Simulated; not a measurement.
Start from GeO2 in the rutile structure (space group P4_2/mnm, No. 136; a = 4.4884 Å, c = 2.9053 Å). Axes: x, y, z lie along a, b, c of the conventional cell.

Method: DFT with PBE, PAW potentials and a 420 eV plane-wave cutoff, scalar-relativistic without spin-orbit coupling, earlier PAW set.

Strains are applied to the cell and any free atomic positions relax; under biaxial strain the out-of-plane vector relaxes too.

One change was made to it. Results:

The pressure (mean of the normal stresses, compression positive) goes up by 0.11 GPa, from 0.01 GPa to 0.12 GPa; the electron mass becomes 0.19 mₑ along z, 0.22 mₑ across (at Γ) (base: 0.19 mₑ along c, 0.22 mₑ across (at Γ)); the valence-band top at Γ (three highest levels, from the VBM) goes from 0.00, -0.79, -0.79 eV to 0.00, -0.74, -0.84 eV.

Q: What was done to the base?
A) strain tensor (xx, yy, zz, yz, xz, xy) = (−1.45, +0.60, −0.86, −1.68, −1.45, +0.39) %
B) biaxial strain −0.81 %, plane normal [001], relaxed out of plane
C) tensor shear ε_xy = −0.96 %
D) uniaxial strain ε_zz = −2.95 %

A: C, tensor shear ε_xy = −0.96 %. For comparison, the electron mass in the other runs: biaxial strain −0.81 %, plane normal [001], relaxed out of plane gives 0.19 mₑ out of plane, 0.22 mₑ in plane (at Γ); uniaxial strain ε_zz = −2.95 % gives 0.22 mₑ along z, 0.27 mₑ across (at Γ); strain tensor (xx, yy, zz, yz, xz, xy) = (−1.45, +0.60, −0.86, −1.68, −1.45, +0.39) % gives 0.25 mₑ along x, 0.23 mₑ along y, 0.20 mₑ along z (at Γ).

The levels and masses belong to the bands next to the band gap. Masses are band curvatures over ±0.01 Å⁻¹ around the edge. No phonon test of stability was made.
